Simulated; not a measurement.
## BaS, pressure series

Start from BaS in the rock salt structure (space group Fm-3m, No. 225).

```
BaS
1.0
    0.00000     3.21440     3.21440
    3.21440     0.00000     3.21440
    3.21440     3.21440     0.00000
Ba S
1 1
Cartesian
  0.00000   0.00000   0.00000
  3.21440   3.21440   3.21440
```

Cell and atoms are relaxed at each pressure.

Calculations: PBE/PAW, without spin-orbit coupling.

```tsv
pressure (GPa)	volume per atom (Å³/atom)
-2	35.052
-1	34.065
0	33.212
0.3	32.973
0.7	32.675
1.5	?
5	30.151
7.5	29.061
10	28.136
```

**Question.** Fit the third-order Birch–Murnaghan form P(V) = (3B₀/2)[(V₀/V)^(7/3) − (V₀/V)^(5/3)]·[1 + (3/4)(B₀′ − 4)((V₀/V)^(2/3) − 1)] (squares taken in P) to the rows shown and predict the withheld row.

**Answer.** Least squares on the printed values gives V₀ = 33.211 Å³/atom, B₀ = 41.8 GPa, B₀′ = 4.4; this predicts 32.121 Å³/atom, and the run gives 32.123 Å³/atom, 0.002 higher.

Load acts through the strain it causes; cell and atoms are relaxed under it. No phonon test of stability was made. Competing high-pressure phases were not computed.
